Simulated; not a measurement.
Take SiC in the zinc blende structure (space group F-43m, No. 216; a = 4.3797 Å) as the base. Axes: x, y, z lie along the cube axes.

Computed with plane-wave PAW DFT at the PBE level (unnamed code 420 eV), no spin-orbit coupling, earlier PAW set.

Now apply this change: uniaxial strain ε_yy = +4.81 %, all other strain components held at zero, atoms relaxed at fixed cell.

### Question
Predict the stress tensor and what it implies for the stiffness.

### Answer
Stress of the strained cell less that of the base (GPa, compression positive):
```
  -4.91    0.00    0.00
   0.00  -17.88    0.00
   0.00    0.00   -4.91
```

Then −Δσ_ii/ε with ε = 0.0481 gives secant stiffness values (nonlinear terms included at this strain): C22 ≈ 372 GPa, C12 ≈ 102 GPa and C23 ≈ 102 GPa.

As a check, the harmonic strain energy −½ V₀ Δσ:ε is 28 meV/atom; the computed energy rise is 29 meV/atom.

No phonon test of stability was made.
